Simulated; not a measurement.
The parent structure is CuI in the zinc blende structure (space group F-43m, No. 216; a = 6.079 Å).

The other end (x = 1) is AgI in the zinc blende structure (space group F-43m, No. 216): 36.40 Å³/atom, gap 1.34 eV.

Method: PBE/PAW, no spin-orbit coupling.

Before the change:

| Quantity | Result |
|---|---|
| Gap character | direct at Γ |

Modification: a fraction x = 0.25 of the Cu sites is given to Ag, ordered in a cell of 8 atoms (starting symmetry P-43m) and fully relaxed.

Tabulated Pauling electronegativity and covalent radius: Cu 1.90, 1.32 Å; Ag 1.93, 1.45 Å.

Starting cell:

```xyz
8
Lattice="-6.2257 0.0000 0.0000 0.0000 -6.2257 0.0000 0.0000 0.0000 6.2257" Properties=species:S:1:pos:R:3 pbc="T T T"
I     -1.5564    -1.5564     4.6693
I     -4.6693    -1.5564     1.5564
I     -1.5564    -4.6693     1.5564
I     -4.6693    -4.6693     4.6693
Cu     0.0000     0.0000     0.0000
Ag    -3.1128     0.0000     3.1128
Cu     0.0000    -3.1128     3.1128
Cu    -3.1128    -3.1128     6.2257
```

**Question.** How does this affect the gap character and mixing energy?

**Answer.** The gap character (in this cell's own zone, which can be folded) stays direct at Γ; the mixing energy is +10 meV/atom.

Each cell is one ordered arrangement of few atoms, which overstates ordering effects compared with a random alloy. Spin-orbit coupling, missing from the scalar runs, can matter with I. No phonon test of stability was made. The final runs are not spin-polarised. k-point labels follow each cell's own Brillouin zone.
